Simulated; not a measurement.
HgSe: strain tensor (xx, yy, zz, yz, xz, xy) = (+2.39, −1.02, −0.94, +0.55, +1.02, −1.04) %

The parent structure is HgSe in the zinc blende structure (space group F-43m, No. 216; a = 6.133 Å). Axes: x, y, z lie along the cube axes.

One thing is altered: the symmetric strain tensor [0.0239 -0.0104 0.0102; -0.0104 -0.0102 0.0055; 0.0102 0.0055 -0.0094], atoms relaxed at fixed cell.

Level of theory: PBEsol, PAW, cutoff 420 eV, spin-orbit coupling left out, earlier PAW set. Settings: 9×9×9 k-points, 0.05 eV Fermi–Dirac smearing.

The volume per atom grows by 0.106 Å³ (28.84 Å³ → 28.94 Å³) and the space group changes from F-43m (No. 216) to P1 (No. 1). The shortest interatomic distance stays essentially unchanged (2.656 Å against 2.657 Å) and the energy increases by 3.1 meV/atom. The pressure (mean of the normal stresses, compression positive) goes from zero to -0.2 GPa and the band gap is still zero. The valley order (the lowest conduction-band minima on the path, energy above the VBM, named in the base's zone) is Γ 0.02 eV; L along [11-1] 0.79 eV; L along [111] 1.02 eV; L along [1-1-1] 1.02 eV and the stress (xx, yy, zz, yz, xz, xy; compression positive) comes out as (-0.6, -0.1, -0.1, -0.2, -0.5, 0.5) GPa (rough).

Cost of the whole job for the changed cell (relaxation, final SCF and bands): about 110 core-seconds (a rough figure).

Without a gap, meshes like the base's 9×9×9 leave anisotropic stresses uncertain by several tenths of a GPa, and small strain energies with them. Spin-orbit coupling, missing from the scalar runs, can matter with Hg. Whether these cells are dynamically stable was not tested. All final runs are without spin polarisation. Gaps under 0.05 eV, about the width of the smearing, are given as zero. The zero gap of unstrained HgSe is a property of the material, a semimetal with inverted bands.
